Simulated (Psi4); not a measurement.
Psi4 1.11, B3LYP/def2-svpd: Mo(S)2(Cl)(OMe) (C[O][Mo](=[S])(=[S])[Cl]), 9 atoms. The geometry is a generated start, not checked to be a minimum at this level.

- task = energy
- method = b3lyp
- basis = def2-svpd
- memory = 3 GB
- maxiter = 100
- keys of the molecule block = symmetry c1
- scf_type = df (default)
- guess = auto, which took SAD (default)
- scf_initial_accelerator = adiis (default)
- e_convergence = 1e-06 (default)
- d_convergence = 1e-06 (default)
- dft_radial_points = 75 (default)
- dft_spherical_points = 302 (default)
- effective core potentials = those of the basis set, past Kr
- basis functions = 182
- grid points = 193724

```xyz
9

Mo     0.4327     0.6596     1.1962
S      2.5829     0.7341     1.1418
S     -0.0795    -0.7367     2.7540
Cl    -0.2758     2.6114     1.8320
O     -0.1709     0.0429    -0.3155
C     -0.5486    -0.6808    -1.4315
H     -0.9616    -0.0091    -2.1950
H      0.3307    -1.2013    -1.8402
H     -1.3100    -1.4201    -1.1418
```

Charge 0 and multiplicity 1 are set for this test and not shown to be the ground state.

One run each on 2 threads. Values of diis_max_vecs tried: 3, 6, 10 (default), 20.

### Question
Predict the course of the SCF iterations along this series.

### Answer
Fewest SCF iterations, within one of each other: 10 (default) with 12, 20 with 12. The count rises to 14 at 6. The run ends without SCF convergence in 100 iterations at 3.

| diis_max_vecs | SCF iterations | end |
|---|---|---|
| 3 | 100 | no convergence |
| 6 | 14 | same solution |
| 10 (default) | 12 | same solution |
| 20 | 12 | same solution |
